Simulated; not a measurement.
## A computed series for ZnSiP2: response to strain

The parent structure is ZnSiP₂ in the chalcopyrite structure (space group I-42d, No. 122; a = 5.306 Å, c = 10.380 Å). Axes: x, y, z lie along a, b, c of the conventional cell.

Strains are applied to the cell and any free atomic positions relax.

Method: LDA, PAW, 420 eV (without spin-orbit coupling).

Notes on the quantities. energy relative to the base: free energy F.

```csv
uniaxial strain ε_xx (%),energy relative to the base (meV/atom)
0,0.0
0.75,0.5
1.5,?
2.25,4.3
3,7.6
```

Fit ΔE = Aε² + Bε³ (ε in %) to the rows shown and predict the withheld row.

Least squares on the printed values gives A = 0.869 and B = -0.0082 meV/atom (largest residual 0.0 meV/atom); this predicts 1.9 meV/atom, and the run gives 1.9 meV/atom, in agreement.

No phonon test of stability was made.
